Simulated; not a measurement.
```
CELL_PARAMETERS angstrom
      3.18948     0.00000     0.00000
      1.59474     2.76218     0.00000
      1.59474    -0.92073     2.63028
ATOMIC_POSITIONS crystal
  B  0.99943 0.00028 0.00085
  P  0.50057 0.24972 0.74915
```

No spin polarisation.

Calculations: PBE, spin-orbit coupling left out. Γ-centred 12×12×12 mesh, Fermi–Dirac width 0.05 eV.

What is the computed space group?

R3m (No. 160).

Estimate the gap character.

Indirect, Γ → F–Γ (17 % along).

Estimate the pressure (mean of the normal stresses, compression positive).

25.2 kbar.

What is the computed valence-band top at Γ (three highest levels, from the VBM)?

0.00, 0.00, -0.09 eV.

The cells carry an imposed strain or load. Whether these cells are dynamically stable was not tested. The cell was made from BP in the zinc blende structure (space group F-43m, No. 216) by this change: biaxial strain −0.83 %, plane normal [111], relaxed out of plane.
